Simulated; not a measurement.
Hypothetical R3c PbZrO3, pressure series

The reference is PbZrO$_{3}$ (space group R3c, No. 161; a = 5.9120 Å, c = 14.6973 Å (hexagonal axes); a hypothetical phase, not in the database extracts checked).

Cell and atoms are relaxed at each pressure.

All numbers come from PBE/PAW, no spin-orbit coupling.

Notes on the quantities. enthalpy: H = E + PV relative to the base's energy.

```
variant                enthalpy  volume per atom  band gap
----------------  -------------  ---------------  --------
base                          –         14.83 Å³   3.06 eV
pressure −2 GPa   -0.19 eV/atom         15.31 Å³   3.14 eV
pressure −1 GPa   -0.09 eV/atom         15.04 Å³   3.09 eV
pressure 0.3 GPa  +0.03 eV/atom         14.78 Å³   3.05 eV
pressure 0.7 GPa  +0.06 eV/atom         14.71 Å³   3.04 eV
pressure 1.5 GPa  +0.14 eV/atom         14.59 Å³   3.03 eV
pressure 3 GPa    +0.27 eV/atom         14.38 Å³   3.00 eV
pressure 5 GPa    +0.45 eV/atom         14.15 Å³   2.97 eV
pressure 7.5 GPa  +0.67 eV/atom         13.90 Å³   2.94 eV
pressure 10 GPa   +0.89 eV/atom         13.69 Å³   2.91 eV
```

Spin-orbit coupling, missing from the scalar runs, can matter with Pb. Load acts through the strain it causes; cell and atoms are relaxed under it. Whether these cells are dynamically stable was not tested. No other phases were tried under pressure.
